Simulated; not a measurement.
Reference: ZrO₂ (Fm-3m), PBEsol, rigid bands (plane waves, PAW, scalar-relativistic); axes and stresses refer to this cell.

```xyz
3
Lattice="0.0000 2.5321 2.5321 2.5321 0.0000 2.5321 2.5321 2.5321 0.0000" Properties=species:S:1:pos:R:3 pbc="T T T"
Zr     0.0000     0.0000     0.0000
O      1.2661     1.2661     1.2661
O      3.7982     3.7982     3.7982
```

- hole conductivity mass: 0.72 mₑ
- band gap: 3.33 eV
- Seebeck coefficient, p-type 1e19 cm⁻³: 431 μV/K

### Question
Change: functional r2SCAN on the same cell. What happens to hole conductivity mass, band gap, Seebeck coefficient, p-type 1e19 cm⁻³?

### Answer
hole conductivity mass moves little, to 0.73 mₑ; band gap rises to 3.93 eV; Seebeck coefficient, p-type 1e19 cm⁻³ moves little, to 429 μV/K.

Masses are for dilute carriers at 300 K, harmonic means over directions unless an axis is named. Seebeck coefficients are for the stated density at 300 K, with one relaxation time for all states and whether or not that doping can be reached. Spin-orbit coupling is left out unless a row names it. 

ZrO2 (Fm-3m) is not the form stable at room temperature and pressure; it is a metastable, high-pressure, high- or low-temperature or hypothetical form.
